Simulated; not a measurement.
Output of an unnamed-code run (abridged):

```
WARN dft: RAYON_NUM_THREADS=1 ignored (pool sized by the plan → 1); use --threads N
Pseudopotentials: kind: paw
Pseudopotential: Mg, paw, valence charge 10
Pseudopotential: Se, paw, valence charge 16
Crystal: 8 atoms, lattice volume = 500.233 Å³
Basis set: ecut = 420 eV, 9669 PW (Γ), exchange–correlation on 80×60×288 points (8 copies of the dense FFT grid, shifted against one another)
Bands: 63, of which v1, the nominal top of the filled ones, is band 52 counted from 1 (51 counted from 0)
Symmetry: 4 space group operations
Space group: Pmn21 (ITA 31), of the structure as read, at distance tolerance 7.9e-5 Å
k-points: 6 of 15 (time reversal used)
PAW frozen core: Mg, regenerated for the run's functional, and the local potential with it
PAW frozen core: Se, regenerated for the run's functional, and the local potential with it
Initial density: superposition of atomic densities (neutral atoms: chi_scale 0, normalization atom), corrected by the library's trained network
Initial wavefunctions: pseudopotential atomic-orbital guess
Eigensolver: davidson
Functional: x = pbesol(κ = 0.804, μ = 0.12345679012345678), c = pbesol(β = 0.046)
SCF iter   1: F=—  HF=-29352.524699 eV  |F-HF|=—  |Δ(HF+E_count)|=         —  Δρ=1.52e-3  dr2=2.01e-2  ethr=1.77e-3  ⟨swp⟩=7.7  Hψ=1548  notcnv=0  defer=5
all-band conjugate gradients solve this SCF's bands
preconditioner: auto → Resta (q_TF=auto, 2.100 Å⁻¹)
SCF iter   2: F=—  HF=-29352.524035 eV  |F-HF|=—  |Δ(HF+E_count)|=   6.64e-4  Δρ=7.10e-4  dr2=3.08e-3  ethr=1.93e-5  ⟨swp⟩=2.0  Hψ=607  notcnv=0  defer=29
SCF iter   3: F=—  HF=-29352.525469 eV  |F-HF|=—  |Δ(HF+E_count)|=   1.43e-3  Δρ=2.76e-4  dr2=6.16e-4  ethr=2.96e-6  ⟨swp⟩=2.5  Hψ=563  notcnv=0  defer=29
SCF iter   4: F=—  HF=-29352.525844 eV  |F-HF|=—  |Δ(HF+E_count)|=   3.75e-4  Δρ=7.84e-5  dr2=5.35e-5  ethr=5.93e-7  ⟨swp⟩=2.0  Hψ=443  notcnv=0  defer=29
SCF iter   5: F=—  HF=-29352.526035 eV  |F-HF|=—  |Δ(HF+E_count)|=   1.91e-4  Δρ=2.07e-5  dr2=2.54e-6  ethr=5.14e-8  ⟨swp⟩=2.0  Hψ=444  notcnv=0  defer=29
SCF iter   6: F=—  HF=-29352.526041 eV  |F-HF|=—  |Δ(HF+E_count)|=   5.79e-6  Δρ=6.56e-6  dr2=2.41e-7  ethr=2.45e-9  ⟨swp⟩=2.0  Hψ=644  notcnv=0  defer=29
SCF iter   7: F=-29352.526042 eV  HF=-29352.526042 eV  |F-HF|=1.06e-8  |Δ(HF+E_count)|=   5.05e-7  Δρ=1.82e-6  dr2=2.57e-8  ethr=9.62e-11  ⟨swp⟩=15.7  Hψ=1979  notcnv=0
SCF 1 converged in 7 iterations: F = -29352.526042 eV  dr2 = 2.57e-8
SCF converged after 7 iterations
Free energy (F): -29352.526042 eV
Harris-Foulkes:  -29352.526042 eV  (|F-HF|=1.06e-8)
Internal energy: -29352.526042 eV  (E = F + TS)
E sigma→0 (E₀):  -29352.526042 eV
Fermi energy:    -0.077882 eV
--- Per-component energies (eV) ---
  E_band       = -3654.326055
  E_kinetic    = 779.199873
  E_local      = -65597.807563  (includes V_loc(G=0)·N_el)
  E_nonlocal   = -1989.170084
  E_hartree    = 31464.202094
  E_xc         = -528.234673
  E_vxc        = -541.371604  (∫ρ·V_xc dr)
  E_paw        = -8595.058249  (= ΣΔE_a)
  E_vpaw       = 766.419058  (= ΣTr[D̂ρ^β])
  E_aug_tail   = -0.002376  (compensation charges beyond the density's cutoff)
  E_ewald      = 15110.075686
  E_core_change = 4.269251  (= ΣΔE_core)
  E_smearing   = -0.000000  (= −TS)
  E_closure    = 0.000000  (closes the sum)
  Σ components = -29352.526042   (vs F -29352.526042, Δ=0.00e0)
--- Forces (eV/Å), atoms counted from 1 ---
  atom   1  Mg     0.14413198     0.00000000    -0.08790607
  atom   2  Mg    -0.75289550     0.00000000     0.81155290
  atom   3  Mg    -0.75289550     0.00000000    -0.81155290
  atom   4  Mg     0.14413198     0.00000000     0.08790607
  atom   5  Se     0.44874477     0.00000000    -0.61224963
  atom   6  Se     0.16004185     0.00000000    -0.35701914
  atom   7  Se     0.16004185     0.00000000     0.35701914
  atom   8  Se     0.44874477     0.00000000     0.61224963
  max |Σ_I F_I| component: 4.62e-5 eV/Å
--- Stress (GPa, compression-positive) ---
       -0.696554       0.000000       0.000000
        0.000000      -0.450285      -0.000000
        0.000000      -0.000000      -0.102431
  P = ⅓ Tr σ = -0.4164 GPa (-4.164 kbar)
  The stress holds the Pulay correction. Without it, at fixed plane waves, as pw.x and ABINIT print it: P = -0.4198 GPa
--- Band table (eV; the first three rows and the last of 6) ---
  k-point 0: bands = ["-75.9720", "-75.9720", "-75.2502", "-75.2501", "-46.9795", "-46.9794", "-46.9750", "-46.9748", "-46.9716", "-46.9716", "-46.9612", "-46.9610", "-46.9575", "-46.9575", "-46.5724", "-46.5724", "-46.5713", "-46.5713", "-46.5245", [...]
  k-point 1: bands = ["-75.9720", "-75.9720", "-75.2502", "-75.2501", "-46.9795", "-46.9794", "-46.9750", "-46.9748", "-46.9716", "-46.9716", "-46.9612", "-46.9610", "-46.9575", "-46.9575", "-46.5724", "-46.5724", "-46.5712", "-46.5712", "-46.5245", [...]
  k-point 2: bands = ["-75.9720", "-75.9720", "-75.2501", "-75.2501", "-46.9794", "-46.9794", "-46.9749", "-46.9749", "-46.9717", "-46.9716", "-46.9610", "-46.9610", "-46.9574", "-46.9574", "-46.5723", "-46.5723", "-46.5711", "-46.5711", "-46.5245", [...]
  k-point 5: bands = ["-75.9720", "-75.9720", "-75.2501", "-75.2501", "-46.9794", "-46.9794", "-46.9749", "-46.9749", "-46.9716", "-46.9716", "-46.9610", "-46.9610", "-46.9574", "-46.9574", "-46.5723", "-46.5723", "-46.5711", "-46.5711", "-46.5245", [...]
```

The structure:

```xyz
8
Lattice="5.9082 0.0000 0.0000 0.0000 4.1777 0.0000 0.0000 0.0000 20.2666" Properties=species:S:1:pos:R:3 pbc="T T T"
Mg     0.0000     1.0444     9.0889
Mg     2.9541     3.1333     7.0000
Mg     0.0000     1.0444    13.2666
Mg     2.9541     3.1333    11.1777
Se     1.4770     1.0444     7.0000
Se     4.4311     3.1333     9.0889
Se     1.4770     1.0444    11.1777
Se     4.4311     3.1333    13.2666
```

Problem. What input produced this log?

Solution. Other spellings and defaults could give the same log, and not every line can be read from it. The input that was run (DFT, PBEsol, plane waves, default PAW files made with PBE):

Unnamed-code input:
```yaml
crystal:
  lattice:
    - [5.908170, 0.000000, 0.000000]
    - [0.000000, 4.177707, 0.000000]
    - [0.000000, 0.000000, 20.266610]
  atoms:
    - { symbol: Mg, position: [0.000000, 0.250000, 0.448467] }
    - { symbol: Mg, position: [0.500000, 0.750000, 0.345396] }
    - { symbol: Mg, position: [0.000000, 0.250000, 0.654604] }
    - { symbol: Mg, position: [0.500000, 0.750000, 0.551533] }
    - { symbol: Se, position: [0.250000, 0.250000, 0.345396] }
    - { symbol: Se, position: [0.750000, 0.750000, 0.448467] }
    - { symbol: Se, position: [0.250000, 0.250000, 0.551533] }
    - { symbol: Se, position: [0.750000, 0.750000, 0.654604] }
basis:
  ecutwfc: 420.0
kpoints:
  mp_grid:
    grid: [3, 5, 1]
hamiltonian:
  xc: pbesol
  pseudopotentials:
    kind: paw
scf:
  occupations:
    method: fermi_dirac
    width: 0.05
output:
  forces: true
  eigenvalues: true
  stress: true
```

The starting cell comes from a database of computed structures (which also holds hypothetical and non-ambient phases and stackings), without a prior relaxation at this level. The slab is cut from that crystal, and its faces are unrelaxed. Its lattice was rescaled by up to half a per cent. Spin polarisation is off, though cut faces can carry moments; a gap of a slab can lie between surface states. Forces in this geometry exceed 1 eV/Å.

The unnamed code is a program for electronic structure.
